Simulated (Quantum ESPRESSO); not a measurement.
Quantum ESPRESSO run on Re (P-3m1, 2 atoms in the cell): relaxation of the atoms.

Level of theory: PBE, SSSP 1.1.2 efficiency (PBE) pseudopotentials (plane waves; Quantum ESPRESSO).

The input file:

```fortran
&CONTROL
  calculation = 'relax'
  prefix = 're'
  outdir = './work'
  pseudo_dir = './'
  verbosity = 'high'
  forc_conv_thr = 3.9e-05
/
&SYSTEM
  ibrav = 0
  celldm(1) = 5.189565923
  nat = 2
  ntyp = 1
  ecutwfc = 40
  ecutrho = 320
  occupations = 'smearing'
  smearing = 'gaussian'
  degauss = 0.0073499
/
&ELECTRONS
  conv_thr = 1e-10
/
&IONS
/
ATOMIC_SPECIES
Re   186.2070  Re_pbe_v1.2.uspp.F.UPF
CELL_PARAMETERS {alat}
   0.500000000    -0.866025404     0.000000000
   0.500000000     0.866025404     0.000000000
   0.000000000     0.000000000     1.615942017
ATOMIC_POSITIONS {angstrom}
Re    1.373100010    0.792759661    1.259423698
Re    1.373100010   -0.792759661    3.328275000
K_POINTS {automatic}
10 10 6  0 0 0
```

Output, abridged:

```
     Self-consistent Calculation

     iteration #  1     ecut=    40.00 Ry     beta= 0.70

---- Real-time Memory Report at c_bands before calling an iterative solver
           211 MiB given to the printing process from OS
            37 MiB allocation reported by mallinfo(arena+hblkhd)
------------------

     negative rho (up, down):  2.802E-01 0.000E+00

     total energy              =    -381.22120340 Ry
     estimated scf accuracy    <       0.33541757 Ry

     iteration #  2     ecut=    40.00 Ry     beta= 0.70

---- Real-time Memory Report at c_bands before calling an iterative solver
   [... lines left out ...]
           237 MiB given to the printing process from OS
            47 MiB allocation reported by mallinfo(arena+hblkhd)
------------------

     negative rho (up, down):  2.761E-01 0.000E+00

     total energy              =    -381.30648040 Ry
     estimated scf accuracy    <          1.8E-10 Ry

     iteration # 11     ecut=    40.00 Ry     beta= 0.70

---- Real-time Memory Report at c_bands before calling an iterative solver
           237 MiB given to the printing process from OS
            47 MiB allocation reported by mallinfo(arena+hblkhd)
------------------

     negative rho (up, down):  2.761E-01 0.000E+00
     End of self-consistent calculation

     the Fermi energy is    24.7328 ev

!    total energy              =    -381.30648040 Ry
     estimated scf accuracy    <          1.9E-11 Ry
     smearing contrib. (-TS)   =      -0.00033147 Ry
     internal energy E=F+TS    =    -381.30614893 Ry

     convergence has been achieved in  11 iterations

     negative rho (up, down):  2.761E-01 0.000E+00

     Forces acting on atoms (cartesian axes, Ry/au):

     atom    1 type  1   force =     0.00000000    0.00000000   -0.05330065
     atom    2 type  1   force =     0.00000000    0.00000000    0.05330065

     Total force =     0.075379     Total SCF correction =     0.000031

     BFGS Geometry Optimization
     Energy error            =      5.7E-03 Ry
     Gradient error          =      5.3E-02 Ry/Bohr

   [... lines left out ...]
     the Fermi energy is    24.8139 ev
!    total energy              =    -381.31161142 Ry
     Total force =     0.000043     Total SCF correction =     0.000001
     bfgs converged in   7 scf cycles and   6 bfgs steps
   [... lines left out ...]
     (criteria: energy <  1.0E-04 Ry, force <  3.9E-05 Ry/Bohr)

     End of BFGS Geometry Optimization

     Final energy             =    -381.3116114228 Ry

     File ./work/re.bfgs deleted, as requested
Begin final coordinates

ATOMIC_POSITIONS (angstrom)
Re               1.3731000100        0.7927596610        1.1846104829
Re               1.3731000100       -0.7927596610        3.4030882151
End final coordinates

   JOB DONE.
```

The run converged. 

Summary of the result:
| Quantity | Result |
|---|---|
| Free energy E − TS | -5188.0088 eV |
| Fermi level (on the code's own zero) | 24.81 eV |
| Relaxation steps | 6 |

The starting cell has typed, rounded lattice constants, without a prior relaxation at this level. Its lattice was rescaled by up to half a per cent. For this run, on top of that: one atom moved by 0.15 angstrom. Spin polarisation is off. The relaxation keeps the symmetry of its start, so its end need not be a minimum.

Cost on one core of a shared machine: roughly 2 min.
